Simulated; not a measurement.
A structure of HfS2 on HfS2 on HfS2 on HfS2 (HfS2 octahedral (1T); facing atoms over hollows or bridges) off equilibrium:

```yaml
crystal:
  lattice:
    - [3.61773, 0.00000, 0.00000]
    - [-1.80887, 3.13305, 0.00000]
    - [0.00000, 0.00000, 38.90000]
  atoms:
    - { symbol: S, position: [0.66667, 0.33333, 0.23136] }
    - { symbol: Hf, position: [0.00000, 0.00000, 0.26864] }
    - { symbol: S, position: [0.33333, 0.66667, 0.30591] }
    - { symbol: S, position: [0.66667, 0.33333, 0.38560] }
    - { symbol: Hf, position: [0.33333, 0.66667, 0.42288] }
    - { symbol: S, position: [0.00000, 0.00000, 0.46015] }
    - { symbol: S, position: [0.66667, 0.33333, 0.53985] }
    - { symbol: Hf, position: [0.00000, 0.00000, 0.57712] }
    - { symbol: S, position: [0.33333, 0.66667, 0.61440] }
    - { symbol: S, position: [0.66667, 0.33333, 0.69409] }
    - { symbol: Hf, position: [0.33333, 0.66667, 0.73136] }
    - { symbol: S, position: [0.00000, 0.00000, 0.76864] }
```

Method: PBE+D3(BJ) (plane waves to 420 eV, PAW). Spin–orbit coupling is left out. Its k-point mesh 9×9×1, Fermi–Dirac width 0.01 eV. A dipole correction is on.

Question: What forces act on the atoms (eV/Å, in the order given)?

Answer: 
```csv
atom,Fx,Fy,Fz
S1,0.000,0.000,-0.059
Hf2,0.000,0.000,0.045
S3,0.000,0.000,0.075
S4,0.000,0.000,-0.064
Hf5,0.000,0.000,0.005
S6,0.000,0.000,0.063
S7,0.000,0.000,-0.067
Hf8,0.000,0.000,0.003
S9,0.000,0.000,0.060
S10,0.000,0.000,-0.075
Hf11,0.000,0.000,-0.041
S12,0.000,0.000,0.056
```
